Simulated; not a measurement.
An input for (SrTiO3)4/(KNbO3)4 cubic perovskite (001) superlattice on KNbO3 (KNbO3 held in this type, which need not be the stable form; untilted, as the cell's symmetry holds it, where a distortion can lie lower; ending in P4mm with a mean c/a of 1.00, so no longer cubic):

Input:
```yaml
crystal:
  lattice:
    - [4.026430061, 0.0, 0.0]
    - [0.0, 4.026430061, 0.0]
    - [0.0, 0.0, 31.402187546]
  atoms:
    - { symbol: Sr, position: [0.0, 0.0, 0.0] }
    - { symbol: O, position: [0.5, 0.5, 0.0] }
    - { symbol: Ti, position: [0.5, 0.5, 0.0608893] }
    - { symbol: O, position: [0.5, 0.0, 0.0608893] }
    - { symbol: O, position: [0.0, 0.5, 0.0608893] }
    - { symbol: Sr, position: [0.0, 0.0, 0.1217787] }
    - { symbol: O, position: [0.5, 0.5, 0.1217787] }
    - { symbol: Ti, position: [0.5, 0.5, 0.182668] }
    - { symbol: O, position: [0.5, 0.0, 0.182668] }
    - { symbol: O, position: [0.0, 0.5, 0.182668] }
    - { symbol: Sr, position: [0.0, 0.0, 0.2435574] }
    - { symbol: O, position: [0.5, 0.5, 0.2435574] }
    - { symbol: Ti, position: [0.5, 0.5, 0.3044467] }
    - { symbol: O, position: [0.5, 0.0, 0.3044467] }
    - { symbol: O, position: [0.0, 0.5, 0.3044467] }
    - { symbol: Sr, position: [0.0, 0.0, 0.365336] }
    - { symbol: O, position: [0.5, 0.5, 0.365336] }
    - { symbol: Ti, position: [0.5, 0.5, 0.4262254] }
    - { symbol: O, position: [0.5, 0.0, 0.4262254] }
    - { symbol: O, position: [0.0, 0.5, 0.4262254] }
    - { symbol: K, position: [0.0, 0.0, 0.4887254] }
    - { symbol: O, position: [0.5, 0.5, 0.4887254] }
    - { symbol: Nb, position: [0.5, 0.5, 0.552836] }
    - { symbol: O, position: [0.5, 0.0, 0.552836] }
    - { symbol: O, position: [0.0, 0.5, 0.552836] }
    - { symbol: K, position: [0.0, 0.0, 0.6169467] }
    - { symbol: O, position: [0.5, 0.5, 0.6169467] }
    - { symbol: Nb, position: [0.5, 0.5, 0.6810574] }
    - { symbol: O, position: [0.5, 0.0, 0.6810574] }
    - { symbol: O, position: [0.0, 0.5, 0.6810574] }
    - { symbol: K, position: [0.0, 0.0, 0.745168] }
    - { symbol: O, position: [0.5, 0.5, 0.745168] }
    - { symbol: Nb, position: [0.5, 0.5, 0.8092787] }
    - { symbol: O, position: [0.5, 0.0, 0.8092787] }
    - { symbol: O, position: [0.0, 0.5, 0.8092787] }
    - { symbol: K, position: [0.0, 0.0, 0.8733893] }
    - { symbol: O, position: [0.5, 0.5, 0.8733893] }
    - { symbol: Nb, position: [0.5, 0.5, 0.9375] }
    - { symbol: O, position: [0.5, 0.0, 0.9375] }
    - { symbol: O, position: [0.0, 0.5, 0.9375] }
basis:
  ecutwfc: 420
  ecutrho_ratio: 4
  xc_grid: 2
kpoints:
  mp_grid: { grid: [9, 9, 1] }
hamiltonian:
  xc: pbe
  dispersion: none
  pseudopotentials: { kind: paw }
scf:
  n_extra_bands: 42
  occupations: { method: fermi_dirac, width: 0.05 }
output:
  forces: true
  stress: true
  eigenstates:
    kpoints:
      - [0, 0, 0]
      - [0, 0, 0.5]
      - [0.5, 0.5, 0]
      - [0.5, 0, 0]
      - [0, 0.5, 0]
    e_range: [-4.0, 6.0]
    localisation: true
relax:
  f_tol: 0.02
  max_steps: 60
  cell: { fix: [a, b, angles], stress_tol: 0.08 }
```

Level of theory: PBE (plane waves to 420 eV, PAW). No spin–orbit coupling; the runs are not spin-polarised. Its k-point mesh 9×9×1, Fermi–Dirac width 0.05 eV.

Problem. What does the end of the output print (band table and long remarks left out, numbers rounded to eight decimals)?

Solution. 
```
SCF converged after 6 iterations
Free energy (F): -62207.866562 eV
Harris-Foulkes:  -62207.866562 eV  (|F-HF|=4.37e-11)
Internal energy: -62207.866555 eV  (E = F + TS)
E sigma→0 (E₀):  -62207.866559 eV
Entropy (-TS):   -0.000006 eV (0.000 meV/atom)
Fermi energy:    9.336283 eV
--- Per-component energies (eV) ---
  E_band       = -1934.233382
  E_kinetic    = 8859.549870
  E_local      = -20588.156842  (includes V_loc(G=0)·N_el)
  E_nonlocal   = 2472.758048
  E_hartree    = 7232.218355
  E_xc         = -4112.329678
  E_vxc        = -4926.840848  (∫ρ·V_xc dr)
  E_paw        = -34160.471459  (= ΣΔE_a)
  E_vpaw       = -2216.039852  (= ΣTr[D̂ρ^β])
  E_aug_tail   = 0.059012  (compensation charges beyond the density's cutoff)
  E_ewald      = -21911.493862
  E_smearing   = -0.000006  (= −TS)
  E_closure    = 0.000000  (closes the sum)
  Σ components = -62207.866562   (vs F -62207.866562, Δ=0.00e0)
--- Forces (eV/Å), atoms counted from 1 ---
  atom   1  Sr    0.00000000     0.00000000    -0.00157736
  atom   2  O      0.00000000    0.00000000     0.00134155
  atom   3  Ti    0.00000000     0.00000000    -0.00525441
  atom   4  O     0.00000000     0.00000000     0.00312937
  atom   5  O      0.00000000    0.00000000     0.00312937
  atom   6  Sr    0.00000000     0.00000000    -0.00398765
  atom   7  O      0.00000000    0.00000000     0.00266908
  atom   8  Ti    0.00000000     0.00000000    -0.00534306
  atom   9  O     0.00000000     0.00000000     0.00363411
  atom  10  O      0.00000000    0.00000000     0.00363411
  atom  11  Sr    0.00000000     0.00000000    -0.00499158
  atom  12  O      0.00000000    0.00000000     0.00617657
  atom  13  Ti    0.00000000     0.00000000    -0.01091091
  atom  14  O     0.00000000     0.00000000     0.00297294
  atom  15  O      0.00000000    0.00000000     0.00297294
  atom  16  Sr    0.00000000     0.00000000    -0.00394140
  atom  17  O      0.00000000    0.00000000     0.01113056
  atom  18  Ti    0.00000000     0.00000000    -0.01468042
  atom  19  O      0.00000000    0.00000000     0.00232621
  atom  20  O     0.00000000     0.00000000     0.00232621
  atom  21  K     0.00000000     0.00000000    -0.00178764
  atom  22  O      0.00000000    0.00000000     0.00584840
  atom  23  Nb    0.00000000     0.00000000    -0.00738790
  atom  24  O      0.00000000    0.00000000     0.00100219
  atom  25  O     0.00000000     0.00000000     0.00100219
  atom  26  K     0.00000000     0.00000000    -0.00112235
  atom  27  O      0.00000000    0.00000000     0.00318336
  atom  28  Nb    0.00000000     0.00000000    -0.00419915
  atom  29  O      0.00000000    0.00000000     0.00087946
  atom  30  O     0.00000000     0.00000000     0.00087946
  atom  31  K     0.00000000     0.00000000    -0.00021794
  atom  32  O      0.00000000    0.00000000     0.00234948
  atom  33  Nb    0.00000000     0.00000000    -0.00243753
  atom  34  O      0.00000000    0.00000000     0.00018313
  atom  35  O     0.00000000     0.00000000     0.00018313
  atom  36  K     0.00000000     0.00000000    -0.00086306
  atom  37  O      0.00000000    0.00000000     0.00263167
  atom  38  Nb     0.00000000    0.00000000     0.00282384
  atom  39  O      0.00000000    0.00000000     0.00114959
  atom  40  O     0.00000000     0.00000000     0.00114959
  max |Σ_I F_I| component: 6.15e-6 eV/Å
--- Stress (GPa, compression-positive) ---
       -4.416018       0.000000       0.000000
        0.000000      -4.416018       0.000000
        0.000000       0.000000       0.024894
  P = ⅓ Tr σ = -2.9357 GPa (-29.357 kbar)
--- Relaxed structure (18 steps of the walk, 14 accepted, 2 SCFs on fresh bases) ---
  F+E_penalty+E_count = -62207.86656191 eV   max|allowed force component| = 1.468e-2 eV/Å   (the final SCF, on the basis selected at the relaxed cell)
  cell:  # Å, volume = 520.8096 Å³
    - [4.02643006, 0.0, 0.0]
    - [0.0, 4.02643006, 0.0]
    - [0.0, 0.0, 32.12467178]
  atoms:
    - { symbol: Sr, position: [0.0, 0.0, 0.00343757] }
    - { symbol: O, position: [0.50000000, 0.50000000, 0.00127569] }
    - { symbol: Ti, position: [0.50000000, 0.50000000, 0.06179966] }
    - { symbol: O, position: [0.50000000, 0.0, 0.06162641] }
    - { symbol: O, position: [0.0, 0.50000000, 0.06162641] }
    - { symbol: Sr, position: [0.0, 0.0, 0.12316981] }
    - { symbol: O, position: [0.50000000, 0.50000000, 0.12215636] }
    - { symbol: Ti, position: [0.50000000, 0.50000000, 0.18290930] }
    - { symbol: O, position: [0.50000000, 0.0, 0.18256132] }
    - { symbol: O, position: [0.0, 0.50000000, 0.18256132] }
    - { symbol: Sr, position: [0.0, 0.0, 0.24412690] }
    - { symbol: O, position: [0.50000000, 0.50000000, 0.24308620] }
    - { symbol: Ti, position: [0.50000000, 0.50000000, 0.30357503] }
    - { symbol: O, position: [0.50000000, 0.0, 0.30333481] }
    - { symbol: O, position: [0.0, 0.50000000, 0.30333481] }
    - { symbol: Sr, position: [0.0, 0.0, 0.36634204] }
    - { symbol: O, position: [0.50000000, 0.50000000, 0.36408396] }
    - { symbol: Ti, position: [0.50000000, 0.50000000, 0.42311847] }
    - { symbol: O, position: [0.50000000, 0.0, 0.42277978] }
    - { symbol: O, position: [0.0, 0.50000000, 0.42277978] }
    - { symbol: K, position: [0.0, 0.0, 0.48438024] }
    - { symbol: O, position: [0.50000000, 0.50000000, 0.48999072] }
    - { symbol: Nb, position: [0.50000000, 0.50000000, 0.54750609] }
    - { symbol: O, position: [0.50000000, 0.0, 0.55322291] }
    - { symbol: O, position: [0.0, 0.50000000, 0.55322291] }
    - { symbol: K, position: [0.0, 0.0, 0.61425587] }
    - { symbol: O, position: [0.50000000, 0.50000000, 0.61928981] }
    - { symbol: Nb, position: [0.50000000, 0.50000000, 0.67674859] }
    - { symbol: O, position: [0.50000000, 0.0, 0.68245849] }
    - { symbol: O, position: [0.0, 0.50000000, 0.68245849] }
    - { symbol: K, position: [0.0, 0.0, 0.74349601] }
    - { symbol: O, position: [0.50000000, 0.50000000, 0.74861532] }
    - { symbol: Nb, position: [0.50000000, 0.50000000, 0.80612648] }
    - { symbol: O, position: [0.50000000, 0.0, 0.81175406] }
    - { symbol: O, position: [0.0, 0.50000000, 0.81175406] }
    - { symbol: K, position: [0.0, 0.0, 0.87183444] }
    - { symbol: O, position: [0.50000000, 0.50000000, 0.87786522] }
    - { symbol: Nb, position: [0.50000000, 0.50000000, 0.93609339] }
    - { symbol: O, position: [0.50000000, 0.0, 0.94187438] }
    - { symbol: O, position: [0.0, 0.50000000, 0.94187438] }
```

Cost: about 80 core-minutes (a rough figure).
